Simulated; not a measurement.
Base system: TiC in the rock salt structure (space group Fm-3m, No. 225; relaxed with 0.1 eV smearing).

```xyz
2
Lattice="0.0000 2.1665 2.1665 2.1665 0.0000 2.1665 2.1665 2.1665 0.0000" Properties=species:S:1:pos:R:3 pbc="T T T"
Ti     0.0000     0.0000     0.0000
C      2.1665     2.1665     2.1665
```

Cartesian axes are those of the cell as printed.

Calculations: PBE (PAW, no spin-orbit coupling).

Base values:

| Property | Value |
|---|---|
| Band gap | zero |

Modification: uniaxial strain ε_zz = +2.50 %, all other strain components held at zero; the atoms relax in the strained cell.

Problem. How does this affect the stress, energy relative to the base and band gap?

Solution. The stress (xx, yy, zz, yz, xz, xy; compression positive) is (-2.9, -2.9, -11.0, 0.0, 0.0, 0.0) GPa; the energy goes up by 9.2 meV/atom; the band gap stays zero.

Whether these cells are dynamically stable was not tested. All final runs are without spin polarisation.
